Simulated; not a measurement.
```yaml
crystal:
  lattice:
    - [3.85884, 0.00000, 0.00000]
    - [0.00000, 3.85884, 0.00000]
    - [0.00000, 0.00000, 4.26826]
  atoms:
    - { symbol: Ti, position: [0.50000, 0.50000, 0.58311] }
    - { symbol: Pb, position: [0.00000, 0.00000, 0.12347] }
    - { symbol: O, position: [0.00000, 0.50000, 0.49399] }
    - { symbol: O, position: [0.50000, 0.00000, 0.49399] }
    - { symbol: O, position: [0.50000, 0.50000, 0.99564] }
```

Relaxed-ion tensors in this frame from PBEsol. Proper piezoelectric stress tensor e (C/m²):

```
0.00  0.00  0.00  0.00  4.05  0.00
0.00  0.00  0.00  4.05  0.00  0.00
1.69  1.69  3.67  0.00  0.00  0.00
```

Stiffness C (GPa):

```
 239   103  71.9   0.0   0.0   0.0
 103   239  71.9   0.0   0.0   0.0
71.9  71.9  42.6   0.0   0.0   0.0
 0.0   0.0   0.0  54.4   0.0   0.0
 0.0   0.0   0.0   0.0  54.4   0.0
 0.0   0.0   0.0   0.0   0.0  99.3
```

Spin-orbit coupling is not included. Pb is the large-site (A) cation and Ti the one bonded closest to the anions (B).

Task: Obtain the piezoelectric strain tensor d.

Result: d = e S with S = C⁻¹, in pC/N:

```
  0.0    0.0    0.0    0.0   74.4    0.0
  0.0    0.0    0.0   74.4    0.0    0.0
-45.4  -45.4    239    0.0    0.0    0.0
```
Away from Γ the polar cell without biaxial strain shows no imaginary mode on a 2×2×2 mesh.
